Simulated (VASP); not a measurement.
## InSb: energy against the displacement of an atom

InSb (zinc blende, F-43m, 34.620 Å³/atom and stress up to 0.05 GPa in the relaxed cell, cube axes along x, y and z) under a displacement u of the Sb atom at (1.630, 1.630, 1.630) Å, one of 2 in the cell, and of all its periodic images, along (1, 1, 1). PBEsol in VASP (plane waves, PAW), 480 eV, 8×8×8 Γ-centred mesh, Methfessel-Paxton smearing 0.10 eV; the cell and the other atoms are held.

Here u stands for displacement and y for E less E0.

| displacement (Å) | E less E0 (meV/cell) |
|---|---|
| -0.180 | ? |
| -0.070 | 17.2 |
| -0.040 | 5.4 |
| -0.020 | 1.3 |
| 0.000 | 0.0 |
| 0.020 | 1.2 |
| 0.040 | 4.9 |
| 0.070 | 14.7 |

Fit y of the 7 rows that show it with a parabola. Least squares gives y = -0.05 - 14.28·u + 3263.0·u². Residuals (row less fit): 0.26, -0.34, -0.24, 0.05, 0.23, 0.30, -0.24; standard error 0.33 (degrees of freedom: 4). Twice the quadratic coefficient is the force constant of this zone-centre displacement, 6.5 ± 0.1 eV/Å².

Question: What does the fit predict for y at u = -0.180, and how far is the calculated value from it?

Answer: y = -0.05 - 14.28 × (-0.18) + 3263.0 × (-0.18)² = 108.24 meV/cell. The calculation gives 128.0 meV/cell, 19.76 meV/cell above the prediction (15.4 % of the range of y in the table). The row lies outside the fitted rows, so this is an extrapolation. From the scatter of the fitted rows alone, a prediction at this place has a standard error of 2.08 meV/cell, so the miss is 9.5 times that.

A polynomial of degree 3 through the 12 other runs of the series gives 126.6 there, so most of the miss is curvature that the fit leaves out. This level leaves no gap over 0.05 eV at displacement -0.180, -0.070, -0.040, -0.020, 0.000 Å. Spin-orbit coupling is left out, which can shift these values for the heavy elements here. Rows are the converged runs of the series near zero and its far end, less any whose ions stayed unrelaxed beside relaxed ones; series whose fitted rows scatter by over a few per cent of the range, as at a crossing or softening among them, aren't shown in this form. Most that stay on the fit to the last digits aren't either.
